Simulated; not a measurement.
Consider a (001) superlattice of 7 double layers of GaP and 9 of InP (both in the zinc blende type), in-plane lattice that of GaP; the cell holds Ga7P16In9. Offsets are the edge of InP less that of GaP.

Values marked by level come from PBE (plane waves to 420 eV, PAW); HSE06 (plane waves to 420 eV, PAW). Geometries and values that name no level are of the first. No spin–orbit coupling; PBE gaps are too small against experiment. Its k-point mesh 6×6×1, Fermi–Dirac width 0.01 eV. HSE06 ran on meshes of its own (5×5×4, 5×5×3); its edges and gaps are taken over the mesh and over extra points off it, mostly where PBE has its edges.

Q: Predict its period, gap and band alignment.

A: The period is 48.13 Å and the in-plane lattice vector is 3.894 Å. The strain of bulk InP held on this lattice, in plane and along the normal is -7.59 %, then +7.70 %, the PBE gap of the superlattice over the mesh and listed points off it is 0.69 eV and the valence offset, InP less GaP (PBE) is +0.41 eV. The conduction offset, InP less GaP (PBE) is -0.73 eV and the alignment (PBE) comes out as type I (straddling). The valence offset, InP less GaP (HSE06 edges on the PBE line-up) comes out as +0.44 eV. The conduction offset, InP less GaP (HSE06 edges on the PBE line-up) is -0.67 eV. The alignment (HSE06 edges on the PBE line-up) is type I (straddling).
